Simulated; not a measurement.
Starting structure for W on the 1x1 (10-10) surface of wurtzite AlN (cut with top plane Al + N), one in a 2x1 cell, started at the site 'top Al #2'.

```xyz
33
Lattice="6.2605 0.0000 0.0000 0.0000 5.0182 0.0000 0.0000 0.0000 28.5000" Properties=species:S:1:pos:R:3 pbc="T T T"
Al     1.5651     5.1306     9.9986
Al     4.6954     5.1306     9.9986
N      1.5651     1.8725     9.7801
N      4.6954     1.8725     9.7801
Al     0.0000     2.4583    10.5517
Al     3.1303     2.4583    10.5517
N      0.0000     4.3731    10.6282
N      3.1303     4.3731    10.6282
Al     0.0000     5.0106    12.4874
Al     3.1303     5.0106    12.4874
N      0.0000     1.8946    12.4474
N      3.1303     1.8946    12.4474
Al     1.5651     2.4809    13.3250
Al     4.6954     2.4809    13.3250
N      1.5651     4.3993    13.3470
N      4.6954     4.3993    13.3470
Al     1.5651     4.9900    15.1750
Al     4.6954     4.9900    15.1750
N      1.5651     1.8903    15.1530
N      4.6954     1.8903    15.1530
Al     0.0000     2.5016    16.0126
Al     3.1303     2.5016    16.0126
N      0.0000     4.4037    16.0526
N      3.1303     4.4037    16.0526
Al     0.0000     4.9673    17.9483
Al     3.1303     4.9673    17.9483
N      0.0000     1.8640    17.8718
N      3.1303     1.8640    17.8718
Al     1.5651     2.6215    18.5014
Al     4.6954     2.6215    18.5014
N      1.5651     4.3816    18.7199
N      4.6954     4.3816    18.7199
W      0.0000     4.9673    20.8599
```

Calculation: PBE (plane waves to 420 eV, PAW).

Set-up: 33 atoms, 8.9 Å thick at the start under the adsorbate (thin: gaps and levels are the slab's own); mesh 3x4x1; 0.01 eV smearing; dipole correction on; 16 atoms held, the rest relaxed; symmetry of the start imposed; spin-polarised, no spin-orbit, no U, no dispersion correction. Held atoms (counted from 1): 1, 2, 3, 4, 5, 6, 7, 8, 9, 10, 11, 12, 13, 14, 15, 16.

Task: Which atoms move most when this structure relaxes, how far, and what energy is gained?

Result: the energy falls by 2.46 eV. The run ends with a moment of 2.0 μB a cell. At the end it is bonded to 3 Al + 2 N. In PBE this state lies 0.04 eV over the lowest of the starts that converged ('hollow Al-Al-N-N'). Moves over a fifth of the largest (Å, atoms counted from 1):

| atom | Δx | Δy | Δz |
|---|---|---|---|
| W33 | 0.00 | 0.37 | -0.74 |
| Al29 | -0.13 | -0.19 | 0.40 |
| Al30 | 0.13 | -0.19 | 0.40 |
| Al25 | 0.00 | 0.01 | -0.30 |
| N31 | -0.13 | 0.05 | 0.14 |
| N32 | 0.13 | 0.05 | 0.14 |
| N28 | 0.00 | 0.07 | 0.17 |

Path of the relaxation:

| step | E − E_final (eV) |
|---|---|
| 1 | 2.464 |
| 3 | 1.446 |
| 4 | 0.626 |
| 6 | 0.189 |
| 7 | 0.124 |
| 9 | 0.009 |
| 10 | 0.006 |
| 12 | 0.000 |
